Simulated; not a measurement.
**A short convergence ladder for InP (R3m, 2 atoms in the cell)**

```yaml
crystal:
  lattice:
    - [0.00000, 2.92619, 2.92619]
    - [2.92619, 0.00000, 2.92619]
    - [2.92619, 2.92619, 0.00000]
  atoms:
    - { symbol: In, position: [0.00493, 0.00493, 0.00493] }
    - { symbol: P, position: [0.25000, 0.25000, 0.25000] }
```

Base method: LDA (PW92), default PAW files made with PBE (plane waves).

Base settings: basis.ecutwfc = 420 eV; kpoints.mp_grid.grid = 7 7 7; hamiltonian.xc = lda; hamiltonian.pseudopotentials = {kind: paw} (the program's default PAW files); scf.occupations.method = fermi_dirac; scf.occupations.width = 0.02 eV.

**The width of Fermi-Dirac smearing**

The mesh stays at the base's, so the ladder's end is converged at best in this setting alone.

Only quantities that move along the ladder and can be compared are tabulated.

```csv
scf.occupations.width,free energy less the last step's (meV/atom),pressure (GPa),largest difference of a force vector from the last step's (eV/Å)
1 eV,-411.39,3.28,0.071
0.5 eV,-40.11,-0.13,0.023
0.2 eV,-1.01,-0.78,0.002
0.1 eV,0.00,-0.83,0.000
```

Widest scf.occupations.width that holds the free energy within 5 meV/atom of the last step, with all finer ones: 0.2 eV; the step before is off by 40 meV/atom.

Widest scf.occupations.width that holds the pressure within 0.2 GPa of the last step, with all finer ones: 0.2 eV; the step before is off by 0.70 GPa.

Widest scf.occupations.width that holds the forces within 0.02 eV/Å of the last step, with all finer ones: 0.2 eV; the step before is off by 0.023 eV/Å.

On the base run: the starting cell has typed, rounded lattice constants, without a prior relaxation at this level. Its lattice was rescaled by up to half a per cent. One atom was moved a little off its site on purpose. The program's pressure includes its estimate of the finite-basis (Pulay) stress.

Keys are those of the program.
